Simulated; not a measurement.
Structures of equal composition on the (111) surface of silicon: Ge on all surface atoms, H on every dangling bond; Ge on all atoms bonded under the surface atoms, H on every dangling bond. The slabs share one bottom face, and each structure is named by its start. These are constructed structures in small cells; real faces may alloy, dewet or reconstruct in larger ones, and not all known structures of the face are among them. Fermi-Dirac smearing of 0.025 eV. Bottom of the slabs: plain silicon without Ge, H on every dangling bond, free. Relaxed from the named starts with such symmetry as they have, on meshes of like density; energies extrapolated to zero smearing; spin only where a row says so; no spin-orbit coupling, no U. Brackets mark spin-polarised runs, whose order is one that fits the cell. Where a second, spin-polarised start was run, the lower counts.

The numbers are results of PBE (plane waves to 420 eV, PAW), not measurements.

Question: Put the candidates in order of energy per 1x1 cell, lowest first, for PBE.

Answer: Ge on all atoms bonded under the surface atoms, H on every dangling bond (0.000 eV), Ge on all surface atoms, H on every dangling bond (0.108 eV)
